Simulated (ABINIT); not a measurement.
```xyz
14
Lattice="0.0000 5.4726 5.4726 5.4726 0.0000 5.4726 5.4726 5.4726 0.0000" Properties=species:S:1:pos:R:3 pbc="T T T"
Cd     0.0000     0.0000     0.0000
Cd     2.7363     2.7363     2.7363
In     4.1044     6.8407     4.1044
In     6.8407     4.1044     4.1044
In     4.1044     4.1044     6.8407
In     6.8407     6.8407     6.8407
S      6.7203     4.2248     6.7203
S      9.4566     6.9611     6.9611
S      6.7203     6.7203     4.2248
S      6.9611     9.4566     6.9611
S      4.2248     4.2248     4.2248
S      9.4566     9.4566     9.4566
S      4.2248     6.7203     6.7203
S      6.9611     6.9611     9.4566
```

Method: revPBE, PAW (JTH v2.0 PBE PAW, files made for PBE) (plane waves; ABINIT 10.0.3).

The set-up and first iterations of an ABINIT log for CdIn2S4 (Fd-3m, 14 atoms in the cell):

```
 DATASET    1 : space group Fd -3 m (#227); Bravais cF (face-center cubic)

 DATASET    2 : space group Fd -3 m (#227); Bravais cF (face-center cubic)

 -outvars: echo values of preprocessed input variables --------
            acell      1.0000000000E+00  1.0000000000E+00  1.0000000000E+00 Bohr
             ecut      2.10000000E+01 Hartree
           enunit           2
           getden1          0
           getden2          1
             iscf1         17
             iscf2         -2
              ixc          14
           jdtset        1    2
           kptopt1          1
           kptopt2         -9
         kptrlatt        3    0    0      0    3    0      0    0    3
          kptrlen1     4.38759732E+01
          kptrlen2     3.00000000E+01
            natom          14
            nband1         68
            nband2         72
           nbdbuf1          0
           nbdbuf2          2
           ndtset           2
   [... lines left out ...]
                       8.4200000000E-01  3.8600000000E-01  3.8600000000E-01
                       8.6400000000E-01  8.6400000000E-01  4.0800000000E-01
            znucl       48.00000   49.00000   16.00000

== DATASET  1 ==================================================================

 Exchange-correlation functional for the present dataset will be:
  GGA: revPBE functional - ixc=14
 Citation for XC functional:
  Zhang and Yang, PRL 80, 890 (1998)

 Real(R)+Recip(G) space primitive vectors, cartesian coordinates (Bohr,Bohr^-1):
 R(1)=  0.0000000 10.3416661 10.3416661  G(1)= -0.0483481  0.0483481  0.0483481
 R(2)= 10.3416661  0.0000000 10.3416661  G(2)=  0.0483481 -0.0483481  0.0483481
 R(3)= 10.3416661 10.3416661  0.0000000  G(3)=  0.0483481  0.0483481 -0.0483481
 Unit cell volume ucvol=  2.2120835E+03 bohr^3
 Angles (23,13,12)=  6.00000000E+01  6.00000000E+01  6.00000000E+01 degrees

 Coarse grid specifications (used for wave-functions):

 getcut: wavevector=  0.0000  0.0000  0.0000  ngfft=  64  64  64
         ecut(hartree)=     21.000   => boxcut(ratio)=   2.12129

 Fine grid specifications (used for densities):

 getcut: wavevector=  0.0000  0.0000  0.0000  ngfft=  90  90  90
         ecut(hartree)=     42.000   => boxcut(ratio)=   2.10960

   2.23368037E+04                                ecore*ucvol(ha*bohr**3)

_setup2: Arith. and geom. avg. npw (full set) are   10164.481   10164.437
--- !BeginCycle
solver: {iscf: 17, nstep: 50, nline: 4, wfoptalg: 10, }
tolerances: {tolvrs: 1.00E-12, }
...

     iter   Etot(hartree)      deltaE(h)  residm     nres2
 ETOT  1  -408.55578647930    -4.086E+02 3.213E-01 2.957E+01
 ETOT  2  -409.73672604193    -1.181E+00 1.827E-02 1.547E+01
 ETOT  3  -409.71447948232     2.225E-02 1.027E-02 4.002E+00
 ETOT  4  -409.71461900038    -1.395E-04 3.928E-03 2.712E-01
 ETOT  5  -409.71780433812    -3.185E-03 9.582E-03 8.131E-02
```

Will this run converge, and how will it end?

The self-consistent ground state (dataset 1) converges, in 39 steps. The band structure that follows at fixed density (dataset 2) doesn't fully: at some k-points of the path, the wavefunction residuals stay above the set threshold of 1e-12 when the steps run out. ABINIT only warns of this and still ends normally. The log goes on:

```
   [... 30 lines left out ...]
 ETOT 36  -409.72161737270     1.836E-11 1.821E-10 2.684E-12
 ETOT 37  -409.72161737273    -3.041E-11 1.506E-10 2.655E-12
 ETOT 38  -409.72161737273    -5.116E-13 5.758E-11 1.582E-12
 ETOT 39  -409.72161737272     1.415E-11 4.777E-11 3.507E-13
 At SCF step   39       nres2   =  3.51E-13 < tolvrs=  1.00E-12 =>converged.

 Cartesian components of stress tensor (hartree/bohr^3)
  sigma(1 1)= -1.08898078E-04  sigma(3 2)=  0.00000000E+00
  sigma(2 2)= -1.08898078E-04  sigma(3 1)=  0.00000000E+00
  sigma(3 3)= -1.08898078E-04  sigma(2 1)=  0.00000000E+00

 ----iterations are completed or convergence reached----

 reduced coordinates (array xred) for   14 atoms
       0.000000000001      0.000000000001      0.000000000001
       0.250000000001      0.250000000001      0.250000000001
       0.625000000001      0.125000000001      0.625000000001
       0.125000000001      0.625000000001      0.625000000001
       0.625000000001      0.625000000001      0.125000000001
       0.625000000001      0.625000000001      0.625000000001
       0.386000000000      0.842000000004      0.386000000000
       0.407999999998      0.864000000002      0.864000000002
   [... lines left out ...]
 Fermi (or HOMO) energy (hartree) =   0.18005   Average Vxc (hartree)=  -0.34204
 Fermi (or HOMO) energy (eV) =   4.89942   Average Vxc (eV)=  -9.30726
total_energy        : -4.09721617349663E+02
-Cartesian components of stress tensor (GPa)         [Pressure=  3.2039E+00 GPa]
 Unit cell volume ucvol=  2.2120835E+03 bohr^3
   [... lines left out ...]
       0.386000000000      0.842000000004      0.386000000000
       0.407999999998      0.864000000002      0.864000000002
       0.386000000000      0.386000000000      0.842000000004
       0.864000000002      0.407999999998      0.864000000002
       0.386000000000      0.386000000000      0.386000000000
       0.864000000002      0.864000000002      0.864000000002
       0.842000000004      0.386000000000      0.386000000000
       0.864000000002      0.864000000002      0.407999999998

 Calculation completed.
```

The starting cell has typed, rounded lattice constants, without a prior relaxation at this level. Its lattice was rescaled by a random factor within 2.5 % of one. The potentials were made for another functional than the one used.

The run was DFT, revPBE, plane waves, PAW (JTH v2.0 PBE PAW, files made for PBE). Main settings of its input:

```
key                                                               value
----------  -----------------------------------------------------------
pseudos     [Cd.GGA_PBE-JTH.xml, In.GGA_PBE-JTH.xml, S.GGA_PBE-JTH.xml]
ecut                                                              21 Ha
pawecutdg                                                         42 Ha
pawxcdev                                                              0
ixc                                                                  14
occopt                                                                7
tsmear                                                    0.00073499 Ha
ngkpt                                                             3 3 3
nshiftk                                                               1
shiftk                                                            0 0 0
potentials                                             JTH v2.0 PBE PAW
nband                                                                68
```
